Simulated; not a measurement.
Response to strain in CdGa2Te4

Base system: CdGa$_{2}$Te$_{4}$ (space group I-4, No. 82).

```xyz
7
Lattice="-3.0524 3.0524 5.8940 3.0524 -3.0524 5.8940 3.0524 3.0524 -5.8940" Properties=species:S:1:pos:R:3 pbc="T T T"
Cd     0.0000     0.0000     0.0000
Ga     0.0000     3.0524     2.9470
Ga     0.0000     0.0000     5.8940
Te     1.7053     1.5061     1.6476
Te     1.5061     4.3995    -1.6476
Te     1.3471     1.5463     7.5416
Te     1.5463    -1.3471     4.2464
```

Cartesian axes are those of the cell as printed.

Strains are applied to the cell and any free atomic positions relax; under biaxial strain the out-of-plane vector relaxes too.

Level of theory: Kohn–Sham DFT with the PBEsol functional, run with PAW and 420 eV plane waves, spin-orbit coupling left out.

Notes on the quantities. in-plane stress: mean in-plane stress (compression positive); energy relative to the base: free energy F.

| case | in-plane stress | energy relative to the base | out-of-plane strain |
|---|---|---|---|
| base | – | 0 meV/atom | – |
| biaxial strain +0.75 %, plane normal [001], relaxed out of plane | -0.3 GPa | +0.4 meV/atom | -0.80 % |
| biaxial strain +1.50 %, plane normal [001], relaxed out of plane | -0.5 GPa | +1.6 meV/atom | -1.62 % |
| biaxial strain +2.25 %, plane normal [001], relaxed out of plane | -0.7 GPa | +3.4 meV/atom | -2.47 % |

No phonon test of stability was made.
